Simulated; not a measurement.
AlB2-type AlB2 was calculated with PBEsol (plane waves, PAW).

Numerical settings: plane-wave cutoff 520 eV, 24×24×18 k mesh (along the axes of the cell as run), Fermi–Dirac smearing 0.05 eV, scalar-relativistic PAW data made under PBE.

Energies at three volumes about the minimum:

```json
[
 {"V (Å³/atom)": "8.300", "E − E_lowest (meV/atom)": "2.02"},
 {"V (Å³/atom)": "8.469", "E − E_lowest (meV/atom)": "0.00"},
 {"V (Å³/atom)": "8.639", "E − E_lowest (meV/atom)": "1.89"}
]
```

Task: Fit a parabola by hand: where is the minimum, and what is the bulk modulus?

Result: Slopes: (0.00 − 2.02)/(8.469 − 8.300) = -11.953 and (1.89 − 0.00)/(8.639 − 8.469) = 11.118 meV/Å³. Curvature E″ = 2 × (11.118 − (-11.953))/(8.639 − 8.300) = 136.112 meV/Å⁶. From the middle of the first interval, the slope vanishes at V0 = 8.3845 − (-11.953)/136.112 = 8.472 Å³/atom. B = V0 E″ = 8.472 × 136.112 meV/Å³ × 0.1602 GPa per meV/Å³ = 185 GPa. The full Birch–Murnaghan fit to all volumes gives V0 = 8.469 Å³/atom and B0 = 184 GPa.

Shape and atoms are relaxed at each volume.

Measured, for comparison: bulk modulus 170 ± 1 GPa (300 K, no zero-point or thermal correction, Al-deficient sample, Al0.89B2; as tabulated in Loa et al. (2002), arXiv:cond-mat/0206051). Computed less measured: bulk modulus +8 %.
